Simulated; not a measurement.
**OH on the 1x1 (110) surface of zinc-blende InP (cut with top plane In + P), one in a 2x1 cell, started at the site 'top In'**

The numbers are results of r2SCAN, at the PBE geometry and the start's symmetry (plane waves to 500 eV, PAW), not measurements.

Model: 22-atom slab, 8.9 Å thick at the start under the adsorbate (thin: gaps and levels are the slab's own), 3x4x1 mesh, Fermi-Dirac 0.01 eV, dipole correction, single point; no symmetry held, on the structure that PBE left; spin-polarised, ending with about 1.0 μB a cell; orders that need a larger cell were not tried, no spin-orbit, no U, no dispersion correction. The program's check for a lower electronic state was not made.

```
Quantity                                                                                                                        Value
--------------------------------------------------------------------------------------  ---------------------------------------------
adsorption energy against H2O(g) − ½ H2(g) at the same level                                                                  0.77 eV
change of the step from the bottom to the top vacuum level, against the clean slab                                           0.038 eV
height of the binding atom over the mean of the host atoms within 0.3 Å of the top one                                        1.290 Å
magnetic moment of the cell                                                                                                   1.00 μB
nearest host atoms of the binding atom                                                         In at 2.04 Å, P at 3.56 Å, P at 3.76 Å
note                                                                                    the adsorbate left its starting site by 1.8 Å
```

A negative adsorption energy means that the adsorbate is more stable on the surface than in its reference.
